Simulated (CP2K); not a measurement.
A self-consistent single point of cubic fluorite HfO₂ with one O atom displaced (Imm2, 3 atoms in the cell) with CP2K.

Level of theory: PBE, GPW, DZVP-MOLOPT-SR-GTH basis, GTH-PBE potentials (GTH_POTENTIALS) (CP2K 2026.2).

The change in words: 1 x 1 x 1 supercell, one O atom moved by 0.02 angstrom along a cube axis of the fluorite cell (not the Cartesian z of the axes used here). Reference geometry:
```yaml
crystal:
  lattice:
    - [3.58133, 0.00000, 0.00000]
    - [1.79066, 3.10152, 0.00000]
    - [1.79066, 1.03384, 2.92414]
  atoms:
    - { symbol: Hf, position: [0.00000, 0.00000, 0.00000] }
    - { symbol: O, position: [0.25000, 0.25000, 0.25000] }
    - { symbol: O, position: [0.75000, 0.75000, 0.75000] }
```

Reference input (self-consistent single point, DFT PBE, GPW, DZVP-MOLOPT-SR-GTH basis, GTH-PBE potentials (GTH_POTENTIALS)): CUTOFF = 500 Ry; REL_CUTOFF = 60 Ry; SMEAR/METHOD = FERMI_DIRAC; ELECTRONIC_TEMPERATURE = 232.09 K; KPOINTS/SCHEME = MACDONALD 4 4 4 0.125 0.125 0.125; XC_FUNCTIONAL = PBE; Hf/BASIS_SET = DZVP-MOLOPT-SR-GTH; Hf/POTENTIAL = GTH-PBE-q12; O/BASIS_SET = DZVP-MOLOPT-SR-GTH; O/POTENTIAL = GTH-PBE-q6; METHOD = GPW; EPS_DEFAULT = 1e-10. This run's input differs from it in these lines:

```diff
@@ -71,3 +71,3 @@
       O        1.79066300     1.03383975     0.73103525
-      O        5.37198900     3.10151925     2.19310575
+      O        5.38613166     3.10968451     2.18155832
     &END COORD
```

Output (repeated stretches shortened):

```
 SCF WAVEFUNCTION OPTIMIZATION

  Step     Update method      Time    Convergence         Total energy    Change
     1 NoMix/Diag. 0.30E+00      -     2.10386073       -81.6783976369 -8.17E+01
     2 Broy./Diag. 0.30E+00      -     0.15737221       -78.4689283477  3.21E+00
     3 Broy./Diag. 0.30E+00      -     0.21358070       -80.8295053237 -2.36E+00
     4 Broy./Diag. 0.30E+00      -     0.04317362       -81.9568731497 -1.13E+00
     5 Broy./Diag. 0.30E+00      -     0.05271993       -81.2892826990  6.68E-01
     6 Broy./Diag. 0.30E+00      -     0.00810130       -81.6043743992 -3.15E-01
   [... 7 lines left out ...]
    14 Broy./Diag. 0.30E+00      -     0.00000248       -81.5604274520  1.09E-04
    15 Broy./Diag. 0.30E+00      -     0.00000258       -81.5604248303  2.62E-06
    16 Broy./Diag. 0.30E+00      -     0.00000028       -81.5604175617  7.27E-06
    17 Broy./Diag. 0.30E+00      -     0.00000003       -81.5604175092  5.25E-08
  *** SCF run converged in    17 steps ***

  Overlap energy of the core charge distribution:               0.00000000167032
  Self energy of the core charge distribution:               -155.59107489985212
  Core Hamiltonian energy:                                     39.28866575770346
  Hartree energy:                                              47.98181291879651
  Exchange-correlation energy:                                -13.23982128751525
  Electronic entropic energy:                                  -0.00000000000000
  Fermi energy:                                                 0.43444660254590

  Total energy:                                               -81.56041750919707
  Total energy (extrapolated to T->0):                        -81.56041750919707

   [... lines left out ...]

 STRESS| Analytical stress tensor [bar]
 STRESS|                        x                   y                   z
 STRESS|      x       -2.46410243973E+04   3.51816300220E+03   2.23306358806E+03
 STRESS|      y        3.51816300220E+03  -2.86998097523E+04   1.28952784047E+03
 STRESS|      z        2.23306358806E+03   1.28952784047E+03  -2.08235394518E+04
 STRESS| 1/3 Trace                                            -2.47214578672E+04
```

The run converged in 17 iterations. Against the reference run the free energy hardly moves (within 1 meV/atom), the pressure stays near -2.47 GPa while the zz stress (positive for compression) goes from -2.51 to -2.08 GPa, the largest force goes from 0.000 to 0.205 eV/Å and the gap on the mesh moves little (3.973 to 3.972 eV).

The starting cell has typed, rounded lattice constants, without a prior relaxation at this level. Its lattice was rescaled by up to half a per cent. For this run, on top of that: 1 x 1 x 1 supercell, one O atom moved by 0.02 angstrom along a cube axis. Spin-orbit coupling is off. Values carry the incompleteness of an atom-centred basis.

Cost on one core of a shared machine: roughly 70 s.
